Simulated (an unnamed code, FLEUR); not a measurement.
A FLEUR input for a self-consistent single point of YGa (Cmcm, 4 atoms in the cell) (DFT, LDA (Vosko-Wilk-Nusair), all-electron FLAPW (FLEUR), scalar-relativistic valence):

Input of the input generator:

```
scf YGa
&input film=f /
2.1930260000 -5.4916160000 0.0000000000
2.1930260000 5.4916160000 0.0000000000
0.0000000000 0.0000000000 4.1145240000
1.8897261246
1.0 1.0 1.0

4
39 0.8609300000 0.1390700000 0.7500000000
39 0.1390700000 0.8609300000 0.2500000000
31 0.5742400000 0.4257600000 0.7500000000
31 0.4257600000 0.5742400000 0.2500000000

&comp jspins=1 /
&exco xctyp='vwn' /
&kpt div1=6 div2=6 div3=6 gamma=t /
&end /
```

```xml
<?xml version="1.0" encoding="UTF-8" standalone="no"?>
<fleurInput fleurInputVersion="0.39">
   <comment>
      scf YGa                                                                                             
   </comment>
   <calculationSetup>
      <cutoffs Kmax="4.3" Gmax="15.0" GmaxXC="15.0" numbands="0"/>
      <scfLoop itmax="60" minDistance="0.00001" maxIterBroyd="40" imix="Anderson" alpha="0.05" precondParam="0.0" spinf="2.0"/>
      <coreElectrons ctail="T" frcor="F" kcrel="0" coretail_lmax="0"/>
      <xcFunctional name="vwn" relativisticCorrections="F"/>
      <magnetism jspins="1"/>
      <soc l_soc="F" theta="0.0" phi="0.0" spav="F"/>
      <expertModes spex="0" secvar="F"/>
      <geometryOptimization l_f="T" forcealpha="1.0" forcemix="BFGS" epsdisp="0.00001" epsforce="0.00001"/>
      <ldaU l_linMix="F" mixParam="0.05" spinf="1.0"/>
   </calculationSetup>
   <cell>
      <bzIntegration valenceElectrons="48.0" mode="hist" fermiSmearingEnergy="0.00367493">
         <kPointListSelection listName="default-1"/>
         <!-- k-points included here -->
         <xi:include xmlns:xi="http://www.w3.org/2001/XInclude" href="kpts.xml"> </xi:include>
      </bzIntegration>
      <!-- symmetry operations included here -->
      <xi:include xmlns:xi="http://www.w3.org/2001/XInclude" href="sym.xml"> </xi:include>
      <bulkLattice scale="1.0">
         <bravaisMatrix>
            <row-1>    4.1442185241270399   -10.3776502214713524     0.0000000000000000</row-1>
            <row-2>    4.1442185241270399    10.3776502214713524     0.0000000000000000</row-2>
            <row-3>    0.0000000000000000     0.0000000000000000     7.7753234930936905</row-3>
         </bravaisMatrix>
      </bulkLattice>
   </cell>
   <atomSpecies>
      <species name="Yttrium (Y)" element="Y" atomicNumber="39">
         <mtSphere radius="2.68" gridPoints="925" logIncrement="0.014"/>
         <atomicCutoffs lmax="10" lnonsphr="8"/>
         <electronConfig flipSpins="F">
            <coreConfig>(1s1/2) (2s1/2) (2p1/2) (2p3/2) (3s1/2) (3p1/2) (3p3/2) (3d3/2) (3d5/2)</coreConfig>
            <valenceConfig>(4s1/2) (4p1/2) (4p3/2) (5s1/2) (4d3/2) (4d5/2)</valenceConfig>
            <stateOccupation state="(4d3/2)" spinUp="0.2" spinDown="0.2"/>
            <stateOccupation state="(4d5/2)" spinUp="0.3" spinDown="0.3"/>
         </electronConfig>
         <energyParameters s="5" p="5" d="4" f="4"/>
         <lo type="SCLO" l="0" n="4" eDeriv="0"/>
         <lo type="SCLO" l="1" n="4" eDeriv="0"/>
      </species>
      <species name="Gallium (Ga)" element="Ga" atomicNumber="31">
         <mtSphere radius="2.32" gridPoints="801" logIncrement="0.015"/>
         <atomicCutoffs lmax="10" lnonsphr="8"/>
         <electronConfig flipSpins="F">
            <coreConfig>(1s1/2) (2s1/2) (2p1/2) (2p3/2) (3s1/2) (3p1/2) (3p3/2)</coreConfig>
            <valenceConfig>(4s1/2) (3d3/2) (3d5/2) (4p1/2) (4p3/2)</valenceConfig>
            <stateOccupation state="(4p1/2)" spinUp="0.1666666666667" spinDown="0.1666666666667"/>
            <stateOccupation state="(4p3/2)" spinUp="0.3333333333333" spinDown="0.3333333333333"/>
         </electronConfig>
         <energyParameters s="4" p="4" d="3" f="4"/>
         <lo type="HELO" l="2" n="4" eDeriv="0"/>
      </species>
   </atomSpecies>
   <atomGroups>
      <atomGroup species="Yttrium (Y)">
         <relPos label="                   1">-.1390700000 .1390700000 -1.000/4.000</relPos>
         <relPos label="                   2">.1390700000 -.1390700000 1.000/4.000</relPos>
         <force calculate="T" relaxXYZ="TTT"/>
      </atomGroup>
      <atomGroup species="Gallium (Ga)">
         <relPos label="                   3">-.4257600000 .4257600000 -1.000/4.000</relPos>
         <relPos label="                   4">.4257600000 -.4257600000 1.000/4.000</relPos>
         <force calculate="T" relaxXYZ="TTT"/>
      </atomGroup>
   </atomGroups>
   <output dos="F" band="F" slice="F">
      <checks vchk="F" cdinf="F"/>
      <bandDOS minEnergy="-.5*Htr" maxEnergy="0.5*Htr" sigma="0.015" storeEVData="T"/>
      <vacuumDOS vacdos="F" integ="F" star="F" nstars="0" locx1="0.0" locy1="0.0" locx2="0.0" locy2="0.0" nstm="0" tworkf="0.0"/>
      <unfoldingBand unfoldBand="F" supercellX="1" supercellY="1" supercellZ="1"/>
      <plotting iplot="0" polar="F">
         <plot TwoD="T" vec1="  1.0  0.0  0.0" vec2="  0.0  1.0  0.0" vec3="  0.0  0.0  1.0" zero="  0.0  0.0  0.0" file="plot"/>
      </plotting>
      <chargeDensitySlicing numkpt="0" minEigenval="0.0" maxEigenval="0.0" nnne="0" pallst="F"/>
      <specialOutput eonly="F"/>
      <magneticCircularDichroism mcd="F" energyLo="-10.0" energyUp="0.0"/>
   </output>
  <!-- We include the file relax.xml here to enable relaxations (see documentation) -->
  <xi:include xmlns:xi="http://www.w3.org/2001/XInclude" href="relax.xml"> <xi:fallback/> </xi:include>
</fleurInput>
```

**Question.** Translate this input to the unnamed code.

**Answer.** This is the input that was run; spellings and numerical settings could be chosen otherwise.

Unnamed-code input:
```yaml
crystal:
  lattice:
    - [2.193026, -5.491616, 0.000000]
    - [2.193026, 5.491616, 0.000000]
    - [0.000000, 0.000000, 4.114524]
  atoms:
    - { symbol: Y, position: [0.860930, 0.139070, 0.750000] }
    - { symbol: Y, position: [0.139070, 0.860930, 0.250000] }
    - { symbol: Ga, position: [0.574240, 0.425760, 0.750000] }
    - { symbol: Ga, position: [0.425760, 0.574240, 0.250000] }
basis:
  ecutwfc: 420.0 eV
kpoints:
  mp_grid:
    grid: [6, 6, 6]
hamiltonian:
  xc: lda
  pseudopotentials:
    paw: { folder: ./paw }
    kind: paw
scf:
  occupations:
    method: fermi_dirac
    width: 0.1 eV
output:
  forces: true
  eigenvalues: true
  stress: true
```

Basis settings and potentials, where a program has them, do not carry over. This input uses DFT, LDA (PW92), plane waves, PAW files made with PBE. LDA parametrisations can differ slightly between programs.

The starting cell comes from a database of computed structures (which also holds hypothetical and non-ambient phases and stackings), without a prior relaxation at this level. Its lattice was rescaled by a random factor within 2.5 % of one.
